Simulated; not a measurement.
**A self-consistent single point of TiAl (P4mm, 2 atoms in the cell) with the unnamed code**

Method: PBE (plane waves, PAW; the unnamed code).

This input was run:

Unnamed-code input:
```yaml
crystal:
  lattice:
    - [2.844150, 0.000000, 0.000000]
    - [0.000000, 2.844150, 0.000000]
    - [0.000000, 0.000000, 4.090350]
  atoms:
    - { symbol: Ti, position: [0.000000, 0.000000, 0.012224] }
    - { symbol: Al, position: [0.500000, 0.500000, 0.500000] }
basis:
  ecutwfc: 420.0
kpoints:
  mp_grid:
    grid: [12, 12, 8]
hamiltonian:
  xc: pbe
  pseudopotentials:
    kind: paw
scf:
  occupations:
    method: gaussian
    width: 0.1
output:
  forces: true
  eigenvalues: true
  stress: true
```

Log, with long lists cut:

```
WARN dft: RAYON_NUM_THREADS=1 ignored (pool sized by the plan → 1); use --threads N
Pseudopotentials: kind: paw
Pseudopotential: Ti, paw, valence charge 12
Pseudopotential: Al, paw, valence charge 3
Crystal: 2 atoms, lattice volume = 33.088 Å³
Basis set: ecut = 420 eV, 673 PW (Γ), exchange–correlation on 40×40×60 points (8 copies of the dense FFT grid, shifted against one another)
Bands: 12, of which v1, the nominal top of the filled ones, is band 8 counted from 1 (7 counted from 0)
Symmetry: 8 space group operations
Space group: P4mm (ITA 99), of the structure as read, at distance tolerance 3.2e-5 Å
k-points: 140 of 1152 (time reversal used)
Initial density: superposition of atomic densities (neutral atoms: chi_scale 0, normalization atom), corrected by the library's trained network
Initial wavefunctions: pseudopotential atomic-orbital guess
Eigensolver: davidson
Functional: x = pbe(κ = 0.804, μ = 0.2195149727645171), c = pbe(β = 0.06672455060314922)
SCF iter   1: F=—  HF=-3037.976026 eV  |F-HF|=—  |Δ(HF+E_count)|=         —  Δρ=2.91e-3  dr2=1.73e-3  ethr=1.77e-3  ⟨swp⟩=4.9  Hψ=8457  notcnv=0
all-band conjugate gradients solve this SCF's bands
preconditioner: auto → none
SCF iter   2: F=—  HF=-3037.975800 eV  |F-HF|=—  |Δ(HF+E_count)|=   2.25e-4  Δρ=1.62e-3  dr2=6.93e-4  ethr=1.15e-5  ⟨swp⟩=1.3  Hψ=2902  notcnv=0
SCF iter   3: F=—  HF=-3037.975799 eV  |F-HF|=—  |Δ(HF+E_count)|=   1.62e-6  Δρ=1.52e-4  dr2=1.20e-5  ethr=4.62e-6  ⟨swp⟩=2.1  Hψ=2031  notcnv=0
SCF iter   4: F=—  HF=-3037.975862 eV  |F-HF|=—  |Δ(HF+E_count)|=   6.33e-5  Δρ=9.25e-5  dr2=8.13e-6  ethr=8.01e-8  ⟨swp⟩=2.1  Hψ=2416  notcnv=0
SCF iter   5: F=—  HF=-3037.975860 eV  |F-HF|=—  |Δ(HF+E_count)|=   2.03e-6  Δρ=3.50e-5  dr2=1.03e-6  ethr=5.42e-8  ⟨swp⟩=1.8  Hψ=1877  notcnv=0
SCF iter   6: F=-3037.975860 eV  HF=-3037.975860 eV  |F-HF|=4.25e-8  |Δ(HF+E_count)|=   2.54e-7  Δρ=8.06e-6  dr2=5.53e-8  ethr=6.67e-10  ⟨swp⟩=3.3  Hψ=6058  notcnv=0
SCF 1 converged in 6 iterations: F = -3037.975860 eV  dr2 = 5.53e-8
SCF converged after 6 iterations
Free energy (F): -3037.975860 eV
Harris-Foulkes:  -3037.975860 eV  (|F-HF|=4.25e-8)
Internal energy: -3037.967811 eV  (E = F + TS)
E sigma→0 (E₀):  -3037.971835 eV
Entropy (-TS):   -0.008049 eV (-4.024 meV/atom)
Fermi energy:    10.711459 eV
--- Per-component energies (eV) ---
  E_band       = -168.782078
  E_kinetic    = 295.673230
  E_local      = -1086.099315  (includes V_loc(G=0)·N_el)
  E_nonlocal   = 19.009910
  E_hartree    = 464.487866
  E_xc         = -137.453252
  E_vxc        = -151.233109  (∫ρ·V_xc dr)
  E_paw        = -1515.428384  (= ΣΔE_a)
  E_vpaw       = -175.107223  (= ΣTr[D̂ρ^β])
  E_aug_tail   = 0.000122  (compensation charges beyond the density's cutoff)
  E_ewald      = -1078.157987
  E_smearing   = -0.008049  (= −TS)
  E_closure    = -0.000000  (closes the sum)
  Σ components = -3037.975860   (vs F -3037.975860, Δ=0.00e0)
--- Forces (eV/Å), atoms counted from 1 ---
  atom   1  Ti    -0.00000000     0.00000000    -0.27298314
  atom   2  Al    -0.00000000     0.00000000     0.27309671
  max |Σ_I F_I| component: 1.14e-4 eV/Å
--- Stress (GPa, compression-positive) ---
       -1.970286       0.000000      -0.000000
        0.000000      -1.970286       0.000000
       -0.000000       0.000000      -1.955754
  P = ⅓ Tr σ = -1.9654 GPa (-19.654 kbar)
  The stress holds the Pulay correction. Without it, at fixed plane waves, as pw.x and ABINIT print it: P = -2.0087 GPa
--- Band table (eV; the first three rows and the last of 140) ---
  k-point 0: bands = ["-45.9266", "-22.3253", "-21.9028", "-21.9028", "1.7847", "8.8932", "9.8981", "10.3737", "12.8203", "12.8203", "13.9335", "16.7588"]
  k-point 1: bands = ["-45.9266", "-22.3276", "-21.9028", "-21.9028", "1.9250", "8.2786", "9.9213", "10.6676", "12.7643", "12.7643", "13.9354", "17.2340"]
  k-point 2: bands = ["-45.9264", "-22.3331", "-21.9026", "-21.9026", "2.3241", "7.1414", "9.9785", "11.0375", "12.6371", "12.6371", "13.9401", "18.3789"]
  k-point 139: bands = ["-45.8214", "-22.2831", "-22.2831", "-22.2324", "8.2672", "8.5038", "8.5038", "12.3680", "12.7892", "13.4353", "14.7972", "14.7972"]
```

The run converged in 6 iterations.

The starting cell has typed, rounded lattice constants, without a prior relaxation at this level. Its lattice was rescaled by up to half a per cent. One atom was moved a little off its site on purpose. Spin polarisation is off. The unnamed code's pressure includes its estimate of the finite-basis (Pulay) stress.
